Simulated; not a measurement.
**A computed series for TlBr: response to strain**

Base system: TlBr in the CsCl type structure (space group Pm-3m, No. 221; a = 3.8395 Å). Axes: x, y, z lie along the cube axes.

Strains are applied to the cell and any free atomic positions relax; under biaxial strain the out-of-plane vector relaxes too.

The values are results of LDA, no SOC, not measurements.

Notes on the quantities. energy relative to the base: free energy F.

| biaxial strain, plane normal [111], relaxed out of plane (%) | energy relative to the base (meV/atom) |
|---|---|
| -2.5 | 5.8 |
| -2.08 | ? |
| -1.67 | 2.6 |
| -1.25 | 1.5 |
| -0.83 | 0.6 |
| -0.42 | 0.2 |
| 0 | 0.0 |

Problem. Fit ΔE = Aε² + Bε³ (ε in %) to the rows shown and predict the withheld row.

Solution. Least squares on the printed values gives A = 0.950 and B = 0.0088 meV/atom (largest residual 0.0 meV/atom); this predicts 4.0 meV/atom, and the run gives 4.0 meV/atom, in agreement.

Whether these cells are dynamically stable was not tested.
